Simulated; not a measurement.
The parent structure is Ta in the bcc (W type) structure (space group Im-3m, No. 229; a = 3.320 Å; relaxed with 0.1 eV smearing). Axes: x, y, z lie along the cube axes.

Calculations: DFT with PBE, PAW potentials and a 420 eV plane-wave cutoff, scalar-relativistic without spin-orbit coupling.

Strains are applied to the cell and any free atomic positions relax.

One change was made to it. Results:

```json
[
 {"quantity": "energy relative to the base (free energy F)", "base": "0 meV/atom", "after": "+1.2 meV/atom"},
 {"quantity": "shortest interatomic distance", "base": "5.434 bohr", "after": "5.403 bohr"}
]
```

Which change produced these results?
(A) tensor shear ε_yz = −0.86 %
(B) uniaxial strain ε_xx = +1.11 %
(C) uniaxial strain ε_yy = +1.26 %

A, tensor shear ε_yz = −0.86 %. For comparison, the shortest interatomic distance in the other runs: uniaxial strain ε_yy = +1.26 % gives 5.457 bohr; uniaxial strain ε_xx = +1.11 % gives 5.454 bohr.

Stability against distortions was not tested. The final runs are not spin-polarised.
